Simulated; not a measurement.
**SbSI (within 0.1 Å of Pnma, No. 62, 12 atoms in the cell; start mp-973217)**

Calculation: dielectric-dependent PBEsol hybrid (plane waves, PAW).

Numerical settings: plane-wave cutoff 460 eV, 4×6×2 k mesh (along the axes of the cell as run), Fermi–Dirac smearing 0.01 eV, exact-exchange fraction 0.110 as found, scalar-relativistic PAW data made under PBE.

Cell (relaxed with PBEsol):

Space group P2₁/m (No. 11); a = 9.4179 Å, b = 4.0451 Å, c = 10.1512 Å, α = 90.00°, β = 90.09°, γ = 90.00°

| atom | site | symmetry | x | y | z |
|---|---|---|---|---|---|
| Sb | 2e | m | 0.9197 | 0.2500 | 0.1378 |
| Sb | 2e | m | 0.5803 | 0.2500 | 0.6381 |
| S | 2e | m | 0.1542 | 0.2500 | 0.0214 |
| S | 2e | m | 0.3459 | 0.2500 | 0.5209 |
| I | 2e | m | 0.0590 | 0.7500 | 0.3308 |
| I | 2e | m | 0.5593 | 0.2500 | 0.1694 |

```json
{
  "band_gap": "1.90 eV (on the SCF k mesh)",
  "smallest_direct_gap_on_the_k_points_sampled": "2.06 eV",
  "Γ–Γ gap": "2.18 eV"
}
```

Note: cell and atoms aren't relaxed at this level (pressure -0.4 GPa).

Spin–orbit coupling is not included.

Computed values are for the static lattice.

The start is a Materials Project structure. Its chains are packed differently from those of the well-known Pnma phase of SbSI, although the space group is nearly the same, so the gaps aren't those of that phase.
